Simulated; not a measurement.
Subject: the surface energy of the Ag(111) slab, the mean of its two faces. Reaction: 7 Ag (fcc) → cell A.

A: a slab of Ag (fcc, Fm-3m) cut along (111), 7 atoms, hexagonal cell of 2.93 Å (7.5 Å²), symmetry P-3m1 within 0.02 Å, 14.3 Å thick under 16 Å of vacuum, in-plane vectors held at the crystal's; planes from bottom to top: Ag × 7; all atoms within 0.5 Å of the crystal's sites, in a cell too small to show a reconstruction; spin state with PBE: run without spin.

Setting: static, neutral cells (PAW) whose structures rest at the PBE level. The program runs with its PAW set soft_1. Other levels take these structures. The lattices are those relaxed with PBE, so at other levels the solids can be strained, which adds to the spread. A dispersion term was computed with PBE (D3(BJ)) and r2SCAN (D4) only, and is taken off here.

Measured surface energy, not of this face alone: 1.25 J/m² (liquid surface tension extrapolated to 0 K by a phenomenological method; average over faces; as tabulated in Patra and co-workers, 2017, arXiv:1702.08515). It is no value for one ideal face, so it sets the scale and ranks no level.

Problem. What do the levels (PBE, LDA, PBEsol, RPBE, r2SCAN) give beside the measured value?

Solution. 
```tsv
Level	computed (J/m²)	computed less measured
PBE	0.76	-0.49
LDA	1.15	-0.10
PBEsol	1.01	-0.24
RPBE	0.57	-0.68
r2SCAN	0.93	-0.32
```

The levels shown span 0.58 J/m², from RPBE (0.57) to LDA (1.15).
